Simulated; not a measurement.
The parent structure is an 18-atom supercell of TaSi2 (space group P6_222, No. 180) at its relaxed geometry.

```
TaSi2
1.0
    7.13956    -4.12203     0.00000
    2.37985     4.12203     0.00000
    0.00000     0.00000     6.56154
Ta Si
6 12
Direct
  0.25000   0.25000   0.00000
  0.75000   0.75000   0.00000
  0.00000   0.50000   0.33333
  0.50000   0.00000   0.33333
  0.75000   0.25000   0.66667
  0.25000   0.75000   0.66667
  0.92033   0.23901   0.00000
  0.42033   0.73901   0.00000
  0.34066   0.50000   0.33333
  0.84066   0.00000   0.33333
  0.92033   0.76099   0.66667
  0.42033   0.26099   0.66667
  0.07967   0.76099   0.00000
  0.57967   0.26099   0.00000
  0.65934   0.50000   0.33333
  0.15934   0.00000   0.33333
  0.07967   0.23901   0.66667
  0.57967   0.73901   0.66667
```

Computed with PBEsol (plane waves to 420 eV, PAW, no spin-orbit coupling), earlier PAW set.

One neutral defect a cell, atoms relaxed at fixed cell.

One change was made to it. Results:

| quantity | base | after |
|---|---|---|
| pressure | 0.0 GPa | -2.3 GPa |
| largest displacement of a host atom from its site in the perfect cell | – | 0.02 Å |

What was done to the base?
A. W on a Ta site
B. Si interstitial (started 1.71 Å from the nearest host atom)
C. Si vacancy, unshaken start
D. Ta on a Si site (antisite)
E. Ta vacancy

A, W on a Ta site. For comparison, the pressure in the other runs: Si vacancy, unshaken start gives -1.5 GPa; Ta vacancy gives -3.2 GPa; Si interstitial (started 1.71 Å from the nearest host atom) gives 14.7 GPa; Ta on a Si site (antisite) gives 6.3 GPa.

The cell is small, so the values are those of an ordered compound at a high defect concentration; dilute-limit values will differ. The Si vacancy started with the host atoms on their perfect sites, which in this supercell leaves no symmetry (P1); the others started slightly shaken. The final runs are not spin-polarised. An odd electron count without spin: Ta5WSi12, Ta5Si12 and Ta7Si11.

The program is a quantum-chemistry and plane-wave code.
